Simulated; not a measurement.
Consider BeTe in the zinc blende structure (space group F-43m, No. 216; a = 5.6043 Å). Axes: x, y, z lie along the cube axes.

Computed with PBEsol (PAW; 420 eV plane waves; scalar-relativistic without spin-orbit coupling).

One thing is altered: uniaxial strain ε_zz = +3.00 %, all other strain components held at zero; the atoms relax in the strained cell.

Q: Predict the stress tensor and what it implies for the stiffness.

A: Stress of the strained cell less that of the base (GPa, compression positive):
```
  -1.08    0.00    0.00
   0.00   -1.08    0.00
   0.00    0.00   -2.90
```

Then −Δσ_ii/ε with ε = 0.0300 gives secant stiffness values (nonlinear terms included at this strain): C33 ≈ 97 GPa, C13 ≈ 36 GPa and C23 ≈ 36 GPa.

As a check, the harmonic strain energy −½ V₀ Δσ:ε is 6.0 meV/atom; the computed energy rise is 6.0 meV/atom.

No phonon test of stability was made.
